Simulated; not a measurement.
```yaml
crystal:
  lattice:
    - [3.04313, 0.00000, 0.00000]
    - [0.00000, 3.04313, 0.00000]
    - [0.00000, 0.00000, 3.04313]
  atoms:
    - { symbol: Al, position: [0.00000, 0.00000, 0.00000] }
    - { symbol: Pd, position: [0.50000, 0.50000, 0.50000] }
```

These are PBEsol, DFPT electron-phonon coupling, linearised Boltzmann equation (plane waves, PAW, scalar-relativistic) values and carry that method's errors. Geometry: relaxed with this functional, without spin-orbit coupling.

### Question
Estimate the phonon-limited resistivity at 300 K, by direction if it differs.

### Answer
8.4 μΩ·cm.

### Question
How long is the mean free path there?

### Answer
13.1 nm, weighted by the current that each state carries. Wires not much wider than this gain resistivity from their walls.

A metal at this level (no band gap). Only scattering by harmonic phonons is included (no impurities, grain boundaries, electron-electron scattering or thermal expansion). Spin-orbit coupling is left out. Halving the electron mesh (28x28x28) moves the resistivity by up to 11 % at 300 K, the mean free path by up to 9 %. Smearing 0.20 eV; phonons on a 5x5x5 q mesh, which this run doesn't test.

PdAl (Pm-3m) is not the form stable at room temperature and pressure; it is a metastable, high-pressure, high- or low-temperature or hypothetical form.
